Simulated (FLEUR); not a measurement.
Worked example: self-consistent single point of CeO2 (I4mm, 3 atoms in the cell) in FLEUR.

Computed with FLEUR with PBE, all-electron FLAPW (FLEUR), scalar-relativistic valence.

```yaml
crystal:
  lattice:
    - [0.00000, 2.69148, 2.69148]
    - [2.69148, 0.00000, 2.69148]
    - [2.69148, 2.69148, 0.00000]
  atoms:
    - { symbol: Ce, position: [0.00929, 0.00929, 0.99071] }
    - { symbol: O, position: [0.25000, 0.25000, 0.25000] }
    - { symbol: O, position: [0.75000, 0.75000, 0.75000] }
```

Reference input (self-consistent single point, DFT, PBE, all-electron FLAPW (FLEUR), scalar-relativistic valence): Kmax = 4.1 1/bohr; GmaxXC = 16.4 1/bohr; xcFunctional = pbe; jspins = 1; l_soc = F; mode = hist; fermiSmearingEnergy = 0.00036749 Htr; mesh (inpgen div1-3) = 4 4 4; inpgen gamma flag = true; Gmax = 16.4 1/bohr; numbands = 0; maxIterBroyd = 40. This run's input differs from it in these lines:

```diff
@@ -15,3 +15,3 @@
 &comp jspins=1 /
-&kpt div1=4 div2=4 div3=4 gamma=t /
+&kpt div1=2 div2=2 div3=2 /
 &end /
```

The program printed (abridged):

```
      Welcome to FLEUR        (www.flapw.de)
      MaX-Release 8.1          (www.max-centre.eu)
 bin size:            3
**************FLEUR-Error*****************
Error message: Bin size too small
Error occurred in subroutine: types_kpts%gen_bz
Error from PE:0/1
 Last known location:
```

The program stopped before any SCF iteration. 

The starting cell has typed, rounded lattice constants, without a prior relaxation at this level. Its lattice was rescaled by up to half a per cent. One atom was moved a little off its site on purpose. Values depend on the basis (sphere radii, cutoffs, local orbitals), which need not be converged.
